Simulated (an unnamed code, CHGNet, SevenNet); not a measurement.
# C axis length of MgCl₂ (R-3m, No. 166) at several levels of theory

No measured value is used here.

| level (code) | value (Å) |
|---|---|
| CHGNet 0.3.0 (CHGNet) | 19.068 |
| SevenNet-0 (SevenNet) | 21.970 |
| LDA (unnamed code) | 17.107 |
| PBE-D3(BJ) (unnamed code) | 17.602 |
| r²SCAN+rVV10 (unnamed code) | 17.517 |

CHGNet 0.3.0, SevenNet-0, LDA, PBE-D3(BJ), r²SCAN+rVV10: the relaxation could not lower the start's symmetry, so the cell can be a saddle point above a distorted one. SevenNet-0: the cell moved over 20 % in volume from its start. Cutoffs differ between the levels. The unnamed code's density-functional and Hartree–Fock values are scalar-relativistic unless marked +SOC, with PAW data made under PBE.

Machine-learned potentials (CHGNet 0.3.0, SevenNet-0) are trained on DFT data, which may include these solids.

The unnamed code is a program for electronic structure.
